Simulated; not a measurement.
Cell and atoms of amorphous silicon nitride (Si45N60):

```
CELL_PARAMETERS angstrom
     10.51450     0.06936    -0.14919
      0.06936    10.51894    -0.11265
     -0.14919    -0.11265    10.55571
ATOMIC_POSITIONS crystal
  Si 0.01850 0.30513 0.27945
  Si 0.98454 0.55795 0.89133
  Si 0.65809 0.81231 0.29457
  Si 0.98151 0.91280 0.64893
  Si 0.21167 0.13657 0.07655
  Si 0.35000 0.36519 0.95133
  Si 0.54776 0.84107 0.60441
  Si 0.86974 0.31257 0.82812
  Si 0.77519 0.79179 0.81669
  Si 0.05301 0.92677 0.91602
  Si 0.34712 0.61680 0.03548
  Si 0.01885 0.03299 0.18933
  Si 0.60177 0.05641 0.39752
  Si 0.77223 0.15698 0.20537
  Si 0.06519 0.62812 0.63607
  Si 0.39412 0.01469 0.28415
  Si 0.85822 0.99039 0.42170
  Si 0.77363 0.42136 0.26635
  Si 0.79737 0.13729 0.68830
  Si 0.64584 0.34578 0.00818
  Si 0.55697 0.32269 0.73718
  Si 0.01529 0.31003 0.59003
  Si 0.14660 0.31765 0.83878
  Si 0.45050 0.30620 0.43723
  Si 0.49390 0.11569 0.64114
  Si 0.25560 0.57525 0.77811
  Si 0.87552 0.50788 0.46246
  Si 0.70968 0.54533 0.81403
  Si 0.32597 0.74695 0.57411
  Si 0.15501 0.95431 0.44532
  Si 0.20266 0.20414 0.37184
  Si 0.79957 0.75568 0.54630
  Si 0.65627 0.47542 0.52842
  Si 0.62859 0.62691 0.14843
  Si 0.77097 0.07794 0.96851
  Si 0.49604 0.73116 0.91305
  Si 0.47697 0.60730 0.38846
  Si 0.33742 0.88597 0.08172
  Si 0.24507 0.73893 0.30884
  Si 0.01638 0.56290 0.21300
  Si 0.08563 0.72714 0.08601
  Si 0.82083 0.86337 0.07008
  Si 0.35325 0.93682 0.81264
  Si 0.27144 0.45043 0.24869
  Si 0.19772 0.08059 0.70839
  N  0.88591 0.53848 0.30027
  N  0.32782 0.46275 0.08945
  N  0.43402 0.88489 0.94547
  N  0.85199 0.62658 0.81679
  N  0.05678 0.25558 0.43753
  N  0.12403 0.22978 0.69994
  N  0.23667 0.62418 0.62197
  N  0.68440 0.19036 0.06351
  N  0.59947 0.66009 0.30402
  N  0.32828 0.85840 0.24126
  N  0.74884 0.40157 0.89753
  N  0.73981 0.91880 0.93722
  N  0.86857 0.28360 0.66117
  N  0.55567 0.94231 0.28832
  N  0.73610 0.76098 0.15433
  N  0.49509 0.67622 0.06971
  N  0.62868 0.46072 0.68894
  N  0.01079 0.58489 0.05096
  N  0.45869 0.27216 0.59949
  N  0.23365 0.24530 0.96354
  N  0.76055 0.60249 0.52962
  N  0.09843 0.62299 0.80059
  N  0.10798 0.43321 0.24234
  N  0.09290 0.02829 0.04448
  N  0.27033 0.06045 0.40106
  N  0.51598 0.45794 0.44019
  N  0.96569 0.75730 0.58035
  N  0.36429 0.07841 0.73024
  N  0.26767 0.41927 0.81791
  N  0.11576 0.17911 0.21814
  N  0.34421 0.05571 0.12604
  N  0.11784 0.98539 0.59885
  N  0.40901 0.83136 0.69698
  N  0.00412 0.39132 0.87053
  N  0.94340 0.88940 0.79998
  N  0.50729 0.34122 0.90745
  N  0.63439 0.16758 0.72326
  N  0.85401 0.14978 0.85405
  N  0.70470 0.81946 0.66492
  N  0.22465 0.80725 0.45616
  N  0.47510 0.71959 0.50879
  N  0.86771 0.29109 0.21577
  N  0.66513 0.45850 0.14034
  N  0.64038 0.68898 0.86145
  N  0.54945 0.99607 0.54252
  N  0.32769 0.59457 0.31333
  N  0.97588 0.83192 0.03202
  N  0.01036 0.97522 0.34530
  N  0.23692 0.74904 0.03915
  N  0.19218 0.96790 0.83512
  N  0.86612 0.02135 0.58558
  N  0.00588 0.48328 0.56555
  N  0.85467 0.03013 0.13086
  N  0.30674 0.32707 0.35124
  N  0.37729 0.62445 0.87288
  N  0.75499 0.10295 0.35826
  N  0.77274 0.84779 0.41200
  N  0.75976 0.38851 0.42927
  N  0.09531 0.70291 0.24690
  N  0.49708 0.17047 0.35282
```

Methods: PBE, scalar-relativistic without spin-orbit coupling; r2SCAN, scalar-relativistic without spin-orbit coupling. Neutral PBE cell, which sets geometry, pressure and energy: sampling: a 2×2×2 Γ-centred mesh; Fermi-Dirac width 0.02 eV; no spin polarisation.

The cell was made by melting and quenching with the CHGNet potential and then relaxed with DFT. N atoms were pushed apart under 1.9 Å during the dynamics, to hinder bonds among them. The hot cell started wider than the set density and was brought back towards it in steps. It is the lowest in DFT energy of 2 quenches. It is a model cell: composition and starting density were chosen by hand, and all elements were melted together. No dispersion term was used. Its density started from a set value of 2.99 and ended at 2.99 g/cm³. The quench (nominally 300 K/ps over its main leg) was far faster than any real one, so the model tends to hold more defects than a real film. Values belong to this one cell and scatter from quench to quench. The volume was held where the preparation left it and the shape relaxed.

Q: Give the pressure, the energy against reference phases and the spacing of the highest filled and lowest empty levels.

A: 
```json
{
 "Pressure on a 2×2×2 Γ-centred mesh": "2.12 GPa",
 "Largest force and stress component on that mesh (the relaxation ran on the zone centre alone)": "0.07 eV/Å and 2.1 GPa",
 "Energy relative to beta Si3N4 (lowest mix at this level among the phases computed, not always the ambient ones)": "0.316 eV/atom",
 "Level gap on a 2×2×2 Γ-centred mesh (PBE)": "2.82 eV",
 "Level gap at the zone centre (PBE)": "2.85 eV",
 "Level gap at the zone centre (r2SCAN)": "3.31 eV",
 "Distance between the nearest levels spread over more than a fifth of the atoms or a third of the atoms of their main element (six at least) (PBE, zone centre)": "2.96 eV"
}
```

Q: At PBE and the zone centre, how localised are the states just below and above the Fermi level (participation number: the atoms over which a state spreads)?

A: The highest filled state is spread over 15.9 atoms' worth, largest on N55, with weights by element (charge in smoothed Voronoi cells) N 0.90, Si 0.10. The lowest empty state is spread over 54.2 atoms' worth, largest on Si14, with weights by element (charge in smoothed Voronoi cells) N 0.51, Si 0.49.

At PBE the levels at the filled edge of the gap are localised (band-tail or defect states).

Neighbours within Si-Si 2.60 Å, Si-N 2.18 Å, N-N 1.70 Å count as bonded. Two cations that share two anions don't count as bonded, nor two that share one unless they lie closer than Si-Si 2.38 Å.
